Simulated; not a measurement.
Results of r²SCAN (plane waves, PAW) for VO2 (model structure, started from the rutile type, P4₂/mnm, No. 136, 6 atoms in the cell; like a known high-temperature phase).

Numerical settings: plane-wave cutoff 560 eV, 12×12×20 k mesh (along the axes of the cell as run), Fermi–Dirac smearing 0.05 eV, spin-polarised with parallel moments, scalar-relativistic PAW data made under PBE.

Cell (relaxed at this level):

```
CELL_PARAMETERS angstrom
      4.54117     0.00000     0.00000
      0.00000     4.54117     0.00000
      0.00000     0.00000     2.83181
ATOMIC_POSITIONS crystal
  V  0.00000 0.00000 0.00000
  V  0.50000 0.50000 0.50000
  O  0.30033 0.30033 0.00000
  O  0.80033 0.19967 0.50000
  O  0.19967 0.80033 0.50000
  O  0.69967 0.69967 0.00000
```
Starting moments (μB, in the order of the record's atoms V V O O O O): 2.0 2.0 0.0 0.0 0.0 0.0.

Task: Predict the bulk modulus B0.

Result: 
- bulk modulus B0: 244 GPa

Note: the magnetic order was assumed, not searched for or taken from measurement; the bulk modulus is −V dP/dV from two relaxed cells at ±2 % in volume; held by symmetry at 0 K, a high-temperature phase can be a saddle point; functionals without U or exact exchange can leave correlated insulators metallic, so the missing gap need not be real.

A model structure was made by putting elements into a prototype or built by hand; here it ended with the formula and space group of a phase in our tables.
